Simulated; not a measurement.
# Computed paths: interstitial Na in wurtzite AlN, charge state +1

Defect migration in wurtzite AlN: interstitial Na, charge state +1. Level of theory: PBE, PAW (plane waves to 420 eV).

Cell of 72 host sites held at the relaxed PBE lattice; the Γ point alone; Fermi-Dirac width 0.01 eV, spin-restricted; finite-size errors left in. No zero-point or tunnelling terms. The charge state is imposed; whether it is stable for some Fermi level was not computed. Sites that were not tried may lie lower. The order of the sites in energy changes with the mesh.

Barriers: single points on a 2×2×2 k-point mesh shifted by half a step along c at the bands' geometries.

```json
[
 {"Route": "one Na atom jumps by itself", "Start site over the lowest site run (eV)": "0.14", "Hop (Å)": "2.30", "Forward barrier (eV)": "0.71", "Backward barrier (eV)": "0.71", "Neighbours at the start": "Al at 2.36, 2 Al at 2.41, 2 Al at 2.48; N at 2.12, 4 N at 2.29, N at 2.73 Å", "Neighbours at the saddle": "Al at 2.12, Al at 2.53; N at 1.98, N at 2.26, 2 N at 2.53 Å", "Saddle order": "not checked, on a symmetry element", "Forward, on the band's own sampling (eV)": "0.67"},
 {"Route": "one Na atom jumps by itself", "Start site over the lowest site run (eV)": "0.00", "Hop (Å)": "2.51", "Forward barrier (eV)": "2.80", "Backward barrier (eV)": "2.80", "Neighbours at the start": "3 Al at 2.22, 3 Al at 2.52; 3 N at 2.10, 3 N at 2.33 Å", "Neighbours at the saddle": "3 Al at 2.12; 3 N at 1.95 Å", "Saddle order": "not checked, on a symmetry element", "Forward, on the band's own sampling (eV)": "2.81"}
]
```

Paths come from nudged elastic bands with a climbing image. Of the routes that converged and passed our checks, the lowest saddle point lies 0.85 eV above the lowest of the sites run (one Na atom jumps by itself); other sites, such as split forms, and other routes may lie lower. A band can be held on a symmetry element, so unchecked saddle points there may be too high. A further band (several atoms move together, Na the farthest, 2.55 Å) gave 2.89 eV forward on its own sampling, 2.89 eV above the lowest site run, but its whole barrier lies in one image, so it is not taken as a result.

The whole set of runs took roughly 0.8 core-hours.
